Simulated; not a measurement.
Take MoS₂ in the 3R-MoS2 type structure (space group R3m, No. 160; layered, stacked along the Cartesian z axis) as the base.

```yaml
crystal:
  lattice:
    - [1.57661, 0.91026, 5.99789]
    - [-1.57661, 0.91026, 5.99789]
    - [0.00000, -1.82051, 5.99789]
  atoms:
    - { symbol: Mo, position: [0.00002, 0.00002, 0.00002] }
    - { symbol: S, position: [0.75353, 0.75353, 0.75353] }
    - { symbol: S, position: [0.57975, 0.57975, 0.57975] }
```

Cartesian axes are those of the cell as printed.

The values are results of DFT with PBE-D3(BJ), PAW potentials and a 420 eV plane-wave cutoff, spin-orbit coupling left out, earlier PAW set, not measurements.

For the base:

| Quantity | Result |
|---|---|
| Hole mass | 1.0 mₑ along k, 0.59 mₑ across (at T) |
| Shortest interatomic distance | 2.399 Å |

Perturbation: uniaxial strain ε_yy = +1.26 %, all other strain components held at zero, atoms relaxed at fixed cell.

**Question.** What happens to the hole mass?

**Answer.** The hole mass changes from 1.0 mₑ along k, 0.59 mₑ across (at T) to 0.59 mₑ along x, 0.53 mₑ along y, 1.1 mₑ along z (at T).

**Question.** What does the calculation give for the energy relative to the base after the change?

**Answer.** The energy rises by 1.9 meV/atom.

**Question.** What happens to the shortest interatomic distance?

**Answer.** The shortest interatomic distance stays essentially unchanged (2.399 Å against 2.401 Å).

The levels and masses belong to the bands next to the band gap. Effective masses come from finite differences of ±0.01 Å⁻¹. Along k means along the line from Γ to the band edge. Whether these cells are dynamically stable was not tested.
